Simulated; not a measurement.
Functionals compared on the (100) surface of diamond, unpaired: 0 pairs of surface atoms bonded, no caps (bottom of the slab: surface atoms bonded in pairs, H on every dangling bond, free), in the program (plane waves, PAW). The structure was relaxed with PBE; the other rows are single points on it. Cutoff 420 eV (500 eV for r2SCAN).

Model: 26-atom slab, 11.0 Å thick at the start with caps and adatoms (thin: gaps and levels are the slab's own), 5x9x1 mesh, Fermi-Dirac 0.025 eV, dipole correction, 4 atoms held, the rest relaxed; symmetry of the start imposed; no spin (in PBE a spin-polarised start ends 0.13 eV a cell lower), no spin-orbit, no U. The slab shows no gap on its mesh. In PBE it lies 1.48 eV a 1x1 cell over the lowest computed structure of the same composition (1 pair of surface atoms bonded, no caps, spin-polarised start). These notes are the PBE run's.

```csv
functional,work function of the top face (eV),rough cost of the single point
PBE,7.26,–
r2SCAN,___,about 100 core-seconds (a rough figure)
```

**Question.** Some entries are withheld; supply them.

**Answer.** 
- r2SCAN, work function of the top face (eV): 7.51

The program is a code for electronic structure.
